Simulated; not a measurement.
Structure of liquid or glassy (it is in mid-quench) Hf36O72H4 (periodic cell): The frame is taken from the quench, at a set temperature of 2392 K (mean kinetic temperature of the ramp that ends there 2767 K), run with the CHGNet potential and a short-range wall. O atoms were pushed apart under 1.9 Å during the dynamics, to hinder bonds among them. The volume is set by the preparation, not predicted. It is a model cell: composition and starting density were chosen by hand, and all elements were melted together. Formal charges leave 4 electrons over. Levels lie close to the Fermi energy in this frame, and no moments were tried. The stretch lasted under a few ps.

```
Hf9HO18
1.0
   11.56076     0.00000     0.00000
    0.00000    11.56076     0.00000
    0.00000     0.00000    11.56076
Hf O H
36 72 4
Direct
  0.24561   0.31642   0.75767
  0.18612   0.11616   0.58869
  0.64673   0.53094   0.58604
  0.48484   0.61884   0.26497
  0.91422   0.31020   0.60953
  0.94620   0.57671   0.51247
  0.78653   0.76871   0.69172
  0.00144   0.21150   0.34049
  0.55608   0.76629   0.89489
  0.98415   0.59422   0.22081
  0.24775   0.79810   0.10975
  0.86964   0.52294   0.80796
  0.46792   0.49530   0.84934
  0.49003   0.10634   0.50926
  0.71759   0.00814   0.94587
  0.79200   0.41833   0.32865
  0.24417   0.35133   0.14900
  0.74026   0.80351   0.19234
  0.43585   0.13414   0.17197
  0.49641   0.35688   0.36823
  0.08773   0.84068   0.62626
  0.93453   0.00222   0.77958
  0.19890   0.41708   0.46074
  0.29190   0.85502   0.84574
  0.18930   0.56440   0.97779
  0.72926   0.09387   0.31572
  0.78538   0.26023   0.85150
  0.35538   0.69576   0.57960
  0.03165   0.88196   0.36854
  0.92084   0.37581   0.07340
  0.65798   0.49127   0.03655
  0.16897   0.08791   0.97113
  0.62672   0.82700   0.45361
  0.44482   0.11306   0.86801
  0.56204   0.28859   0.69480
  0.29582   0.94173   0.39474
  0.42448   0.88067   0.96501
  0.48926   0.29643   0.53963
  0.09669   0.47026   0.10247
  0.31908   0.51148   0.78492
  0.16285   0.90470   0.28389
  0.43872   0.74283   0.75907
  0.68415   0.84973   0.04376
  0.91324   0.34968   0.79640
  0.16559   0.21428   0.11936
  0.02789   0.73242   0.49542
  0.15088   0.20661   0.40413
  0.65242   0.49283   0.42198
  0.93720   0.66287   0.68253
  0.78052   0.43313   0.15073
  0.79368   0.46183   0.93770
  0.78256   0.88629   0.33809
  0.48726   0.94152   0.42381
  0.68501   0.07764   0.46308
  0.33860   0.52417   0.48631
  0.26255   0.35583   0.30733
  0.88169   0.97995   0.96712
  0.72772   0.29012   0.65499
  0.37909   0.73872   0.21832
  0.53973   0.60847   0.95449
  0.52017   0.69572   0.53460
  0.40660   0.27689   0.79533
  0.02615   0.50683   0.93032
  0.86860   0.32186   0.44358
  0.04143   0.44144   0.59617
  0.06026   0.92007   0.87293
  0.86327   0.14477   0.75239
  0.10434   0.55305   0.37844
  0.29138   0.01866   0.80245
  0.26697   0.83267   0.53812
  0.61477   0.73063   0.31085
  0.35634   0.11014   0.01943
  0.61175   0.60916   0.11799
  0.50300   0.46455   0.22865
  0.83480   0.20833   0.24186
  0.01848   0.17829   0.57584
  0.50197   0.13292   0.68246
  0.72321   0.89136   0.80282
  0.53502   0.46494   0.70093
  0.95288   0.04392   0.40947
  0.84449   0.66082   0.17268
  0.45068   0.18243   0.34736
  0.69050   0.64755   0.73650
  0.65263   0.17639   0.86982
  0.57212   0.37618   0.93106
  0.19372   0.75674   0.73222
  0.98194   0.38594   0.25119
  0.14766   0.21480   0.84790
  0.30399   0.01663   0.24496
  0.31363   0.44688   0.99686
  0.86082   0.92577   0.64004
  0.44487   0.29815   0.13806
  0.61713   0.04504   0.17910
  0.20707   0.94171   0.03654
  0.64643   0.29533   0.35289
  0.26112   0.32345   0.60897
  0.54303   0.99663   0.90070
  0.73738   0.71947   0.53955
  0.32939   0.07381   0.50711
  0.09354   0.99270   0.69156
  0.28323   0.71222   0.96355
  0.84563   0.73298   0.91247
  0.95252   0.84075   0.19950
  0.14031   0.98448   0.46030
  0.12450   0.68690   0.15929
  0.87697   0.25208   0.99505
  0.88754   0.57324   0.36856
  0.81482   0.48607   0.61960
  0.93379   0.72808   0.91653
  0.93622   0.76173   0.18725
  0.92085   0.05636   0.48748
  0.01847   0.87391   0.92647
```

Method: PBE, scalar-relativistic without spin-orbit coupling (plane waves to 420 eV, PAW). Sampling: the zone centre alone; Fermi-Dirac width 0.1 eV; no spin polarisation. One k-point is coarse where levels lie close to the Fermi energy, as here: forces can move by some tenths of an eV/Å on a denser mesh.

**Question.** What static pressure (without the ions' kinetic part) does the frame have on this sampling and cutoff?

**Answer.** 4.41 GPa

**Question.** What forces act on the atoms?

**Answer.** 
```
atom     Fx     Fy     Fz
----  -----  -----  -----
Hf1    0.51   3.25   8.14
Hf2   -3.20   0.96  -1.26
Hf3    1.10   3.35   0.74
Hf4    1.88   3.23  -0.39
Hf5   -0.32  -0.54   2.33
Hf6    4.82   0.69   5.75
Hf7    3.99   2.57   2.27
Hf8   -1.76   1.52  -0.22
Hf9   -0.65   3.73   0.06
Hf10   5.71  -3.18   0.68
Hf11   1.22  -0.30   4.03
Hf12   3.91   2.59  -1.63
Hf13  -2.00  -1.45   2.53
Hf14   3.42   0.73  -1.67
Hf15  -1.74  -2.67   0.42
Hf16  -1.99  -2.18  -1.06
Hf17   1.91   2.38  -3.44
Hf18   0.92  -2.29   0.32
Hf19   1.38  -2.26   2.16
Hf20  -0.51  -1.76  -1.15
Hf21   1.16  -3.28  -0.05
Hf22  -1.64  -1.52  -0.27
Hf23  -0.56   1.94  -1.25
Hf24   1.17  -1.66   0.89
Hf25  -1.56  -2.46  -0.61
Hf26   0.07  -0.36  -5.46
Hf27   1.40   1.70   0.14
Hf28   0.65  -2.38   1.44
Hf29  -3.56  -1.23  -0.93
Hf30   4.03   4.70   1.78
Hf31  -0.50  -5.23  -0.90
Hf32   1.36   2.44   0.80
Hf33   0.06   0.25  -1.49
Hf34  -1.60   0.42  -1.17
Hf35   0.44  -0.32   0.18
Hf36   1.96   0.02  -2.52
O37   -1.31  -4.59  -0.39
O38    0.60   0.15  -0.59
O39    2.02  -0.73   1.94
O40   -3.10  -0.33  -0.84
O41   -0.15  -3.69  -2.30
O42   -0.37   0.95   0.38
O43   -1.23   0.95  -1.66
O44    2.58   3.63  -3.59
O45   -1.74  -2.83  -1.59
O46    0.17   2.99  -1.23
O47    0.59   0.76   1.40
O48   -0.42   0.44  -0.08
O49   -0.59   0.57   0.70
O50   -0.85  -0.40   1.52
O51   -0.18  -0.48   0.84
O52   -2.12   1.43   0.76
O53    0.57  -0.68   1.11
O54   -2.83  -0.48   4.48
O55   -0.34   1.05   0.39
O56    1.20   1.51   3.23
O57   -0.39   1.68  -1.67
O58   -0.11   0.34   0.55
O59   -1.47   0.35  -0.83
O60   -0.83   1.45  -3.21
O61    0.05   0.04  -0.39
O62    0.02   1.48   1.07
O63   -1.61   1.04  -2.89
O64    1.43  -0.84   0.25
O65   -0.04  -0.56  -1.43
O66    2.62  -0.18  -0.11
O67   -0.07   0.91   0.02
O68   -0.23  -1.67   1.56
O69    0.85   1.48   0.75
O70   -0.14  -1.23   0.37
O71    0.54   0.86   0.10
O72   -1.24   0.55  -1.80
O73   -0.98   6.37   7.07
O74   -0.47  -1.26   0.89
O75    1.32  -0.15   0.77
O76    0.06   0.94   0.32
O77    0.04  -3.17  -0.44
O78   -1.49   0.76   1.43
O79    1.12   0.29  -2.28
O80   -2.00   0.90  -1.52
O81   -1.81   1.01  -0.94
O82    0.46   0.41   0.51
O83   -2.73  -3.79   2.24
O84   -4.18  -2.65   0.68
O85    0.01   0.93  -0.42
O86    0.03   0.08  -0.55
O87   -1.40  -0.84   0.33
O88   -0.89  -1.67   0.81
O89    3.87   2.51  -1.19
O90   -0.95   0.42   0.89
O91    2.60  -0.43  -0.16
O92   -2.33  -1.78   0.56
O93   -0.32   1.44   0.66
O94   -0.46  -0.84  -0.95
O95    2.23  -0.79  -1.32
O96   -0.93  -0.97  -8.25
O97    3.68  -1.08  -0.51
O98   -0.14  -0.41  -2.28
O99   -1.11   0.11   0.94
O100   0.34   2.30  -0.85
O101  -1.53  -0.39   0.11
O102   2.34  -1.82  -1.68
O103   0.09   3.02   1.24
O104  -0.84  -0.04   3.87
O105   0.54   0.13  -1.60
O106  -0.85  -4.89  -1.13
O107  -4.16  -1.13  -3.70
O108   0.11   0.51  -0.43
H109  -1.91  -0.04   0.11
H110  -0.31  -0.70  -0.97
H111   0.21  -0.36   0.11
H112  -0.60  -0.27   1.59
```
(forces in eV/Å)
